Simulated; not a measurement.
Band offset of GaAs/GaAs0.875P0.125 (001) on GaAs by the potential line-up, from a (001) superlattice of 6 double layers of GaAs and 6 of GaAs0.875P0.125 (both in the zinc blende type), in-plane lattice that of GaAs; the cell holds Ga48As45P3 (the alloy is one fixed pattern in a 16-atom cell, repeated, and so ordered). Offsets are the edge of GaAs0.875P0.125 less that of GaAs.

Levels used, each named beside its values: PBE (plane waves to 420 eV, PAW); HSE06 (plane waves to 420 eV, PAW). Geometries and values that name no level are of the first. No spin–orbit coupling; PBE gaps are too small against experiment. Its k-point mesh 4×4×1, Fermi–Dirac width 0.01 eV. HSE06 ran on meshes of its own (5×5×4, 2×2×3); its edges and gaps are taken over the mesh and over extra points off it, mostly where PBE has its edges.

| quantity (eV) | GaAs | GaAs0.875P0.125 |
|---|---|---|
| valence edge over the bulk's mean potential (HSE06) | 1.198 | 1.401 |
| conduction edge over the same (HSE06) | 2.193 | 2.496 |

In the superlattice the mean electrostatic potential energy in GaAs0.875P0.125 lies -0.204 eV against that in GaAs (PBE).

**Question.** Work out the offsets.

**Answer.** Valence: 1.401 − (1.198) + (-0.204) = -0.001 eV, which is zero within the accuracy of such a line-up (the two HSE06 meshes differ, too), so its sign means nothing. Conduction: 2.496 − (2.193) + (-0.204) = +0.099 eV.
